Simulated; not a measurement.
Base system: ZnSiP₂ in the chalcopyrite structure (space group I-42d, No. 122; a = 5.306 Å, c = 10.380 Å). Axes: x, y, z lie along a, b, c of the conventional cell.

Structures relaxed with DFT with LDA, PAW potentials and a 420 eV plane-wave cutoff, no spin-orbit coupling.

Base:

Simulated powder pattern, Co Kα, λ = 1.79026 Å (kinematic, ideal powder, no thermal factors, no anomalous dispersion; the 14 strongest lines at most, above 2 %, up to 2θ = 90°):

| 2θ (°) | I/Imax (%) | hkl |
|---|---|---|
| 21.84 | 15 | (101) |
| 34.24 | 100 | (112) |
| 35.98 | 6.6 | (103) |
| 39.43 | 3.7 | (200) |
| 45.53 | 7.2 | (211) |
| 54.44 | 3.1 | (213) |
| 55.16 | 2.0 | (105) |
| 57.00 | 21 | (220) |
| 57.70 | 40 | (204) |
| 68.20 | 26 | (312) |
| 69.47 | 12 | (116) |
| 84.87 | 6.8 | (400) |
| 87.24 | 3.3 | (008) |

One thing is altered: uniaxial strain ε_xx = +3.00 %, all other strain components held at zero, atoms relaxed at fixed cell.

Q: Predict the new powder pattern.

A: 
Simulated powder pattern, Co Kα, λ = 1.79026 Å (kinematic, ideal powder, no thermal factors, no anomalous dispersion; the 14 strongest lines at most, above 2 %, up to 2θ = 90°):

```
2θ (°)  I/Imax (%)    hkl
------  ----------  -----
21.33          7.4  (101)
21.84          7.1  (011)
33.91          100  (112)
35.98          3.4  (013)
44.47          3.7  (211)
45.26          3.7  (121)
56.10           21  (220)
56.81           21  (204)
57.70           20  (024)
66.37           14  (312)
68.00           13  (132)
69.27           12  (116)
81.85          3.6  (400)
84.87          3.3  (040)
```

The indices refer to the base's conventional cell; one index is shown for lines that coincide. The space group is now I2_12_12_1 (No. 24).

No phonon test of stability was made.
